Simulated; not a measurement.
**HgSe: strain along the normal**

HgSe (zinc blende, F-43m, 27.859 Å³/atom at rest) under an equal strain ε in the (111) plane with the normal axis free, as in a coherent film. LDA in a plane-wave DFT program (PAW, default set), 420 eV, 9×9×9 Γ-centred mesh, Fermi-Dirac smearing 0.05 eV; ions are relaxed within the symmetry of each cell.

Here s stands for strain and y for normal strain.

```csv
strain (%),normal strain (%)
-1.25,1.23
-0.83,0.81
-0.42,0.41
0.00,0.00
0.42,-0.39
0.83,-0.77
1.25,-1.16
2.50,?
```

The 7 complete rows are fitted with a straight line, y against s. Means: s 0, y 0.019. About the means, the sum of products is -4.6349 and the sum of squares of s is 4.8556; the slope is their ratio. Least squares gives y = 0.019 - 0.9545·s. Residuals (row less fit): 0.018, -0.001, -0.010, -0.019, -0.008, 0.003, 0.014; standard error 0.015 (degrees of freedom: 5). The slope, -0.95 ± 0.01, is the elastic response of the normal axis.

Question: Predict the withheld y at s = 2.50 from the fit, and compare with the calculation.

Answer: y = 0.019 - 0.9545 × 2.50 = -2.367%. The calculation gives -2.26%, 0.107% above the prediction (3.1 % of the range of y, with this row's calculated value included). The row lies outside the fitted rows, so this is an extrapolation. From the scatter of the fitted rows alone, a prediction at this place has a standard error of 0.023%, so the miss is 4.7 times that.

One order more, fitted to all 13 runs of the series, follows each within 0.01, so the miss is the next term of a smooth law. This level leaves no gap over 0.05 eV at strain -1.25, -0.83, -0.42, 0.00, 0.42, 0.83, 1.25, 2.50, where the mesh may be coarse. Rows are the converged runs of the series near zero and its far end; series whose fitted rows scatter by over a few per cent of the range, as at a crossing or softening among them, aren't shown in this form. Most that stay on the fit to the last digits aren't either.
